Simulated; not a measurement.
**1T (CdI2-type) GeI2 (model structure): properties by level of theory**

```csv
level (code),equilibrium lattice constant a (Å),lattice parameter c (Å)
LDA,[?],6.649
PBEsol,4.196,6.907
PBE-D3(BJ),4.215,6.840
PBE-D4,[?],[?]
HSE06,4.274,7.506
```

**Question.** Fill in the missing entries.

**Answer.** 
- LDA, equilibrium lattice constant a (Å): 4.147
- PBE-D4, equilibrium lattice constant a (Å): 4.210
- PBE-D4, lattice parameter c (Å): 6.833

The program's density-functional and Hartree–Fock values are scalar-relativistic unless marked +SOC, with PAW data made under PBE.

A model structure was made by putting elements into a prototype or built by hand; it is no filed structure, need not be a known phase, and can be a saddle point held by its symmetry.
